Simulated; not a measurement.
**WS2, element substitutions**

Consider WS$_{2}$ in the 2H-MoS2 type structure (space group P6_3/mmc, No. 194; a = 3.1700 Å, c = 12.4918 Å; layered, stacked along the Cartesian z axis).

Each row replaces one element on all its sites; cell and atoms are relaxed.

All numbers come from r2SCAN+rVV10 (PAW, no SOC).

```
change     density  shortest interatomic distance  c/a ratio
------  ----------  -----------------------------  ---------
base    7.58 g/cm³                     4.548 bohr      3.941
W → I          ___                            ___        ___
S → C   8.16 g/cm³                     3.205 bohr      2.837
S → P   8.07 g/cm³                     4.650 bohr      4.055
```

Problem. Some entries are withheld; estimate them.

Solution. 
- W → I, density: 4.65 g/cm³
- W → I, shortest interatomic distance: 4.758 bohr
- W → I, c/a ratio: 3.456

Stability against distortions was not tested. As relaxed here, S2I, WC2 and WP2 are hypothetical phases, not in the database extracts checked. The final runs are not spin-polarised. S2I and WC2 kept the space group but changed markedly on relaxing and no longer have the parent's bonding: the shortest distance is S–S, across the former gap between layers, in S2I and C–C in WC2, against W–S in the base. WP2 has a high density of states at the Fermi level and may be magnetic at this level.
